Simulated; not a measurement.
SiS₂ (Ibam, No. 72), treated with LDA (PAW).

Run with plane-wave cutoff 520 eV, 8×8×8 k mesh, Fermi–Dirac smearing 0.01 eV, scalar-relativistic PAW data made under PBE.

Cell (relaxed at this level):

S$_{2}$Si has the orthorhombic space group Ibam (No. 72), Pearson symbol oI12. Conventional cell: a = 5.7365 Å, b = 8.6653 Å, c = 5.5067 Å, α = β = γ = 90.00°. S on 8j is coordinated by 2 Si at 2.129 Å (bent). Si on 4a sees 4 S at 2.129 Å (tetrahedral). (Neighbours: up to the widest gap in distance over summed covalent radii, below 1.35, at either atom.)
(The calculation used a cell of 6 atoms; values per cell refer to that cell.)

Problem. Predict the band gap, direct gap at Γ and bulk modulus.

Solution. 
- band gap: 2.47 eV (on the SCF k mesh)
- direct gap at Γ: 3.55 eV
- bulk modulus: 11.8 GPa

Note: the bulk modulus is −V dP/dV from two relaxed cells at ±2 % in volume; the volume lies 7 % below that of the published cell.
